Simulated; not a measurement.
# NbAs under a change: Nb → Sb

Consider NbAs (space group I4_1md, No. 109; a = 3.474 Å, c = 11.749 Å).

Perturbation: every Nb is replaced by Sb, then cell and atoms are relaxed.

Calculations: PBE, no SOC. Γ-centred 18×18×18 mesh, Fermi–Dirac width 0.05 eV, for the changed cell.

```yaml
volume_per_atom: 25.59 Å³ (base 17.72 Å³)
density: 6.38 g/cm³ (base 7.86 g/cm³)
lattice_parameter_a: 3.729 Å (base 3.474 Å)
c/a ratio: 3.947 (base 3.382)
space_group: I4_1md (No. 109) (base I4_1md (No. 109))
shortest_interatomic_distance: 2.891 Å (base 2.631 Å)
band_gap: zero (base zero)
```

Final structure:

```
SbAs
1.0
   -1.86459     1.86459     7.36019
    1.86459    -1.86459     7.36019
    1.86459     1.86459    -7.36019
Sb As
2 2
Direct
  0.49829   0.49829   0.00000
  0.24829   0.74829   0.50000
  0.91771   0.91771   0.00000
  0.66771   0.16771   0.50000
```

Whether these cells are dynamically stable was not tested. As relaxed here, SbAs is a hypothetical phase, not in the database extracts checked. The final runs are not spin-polarised. The zero or small gap of NbAs can change with the level of theory.
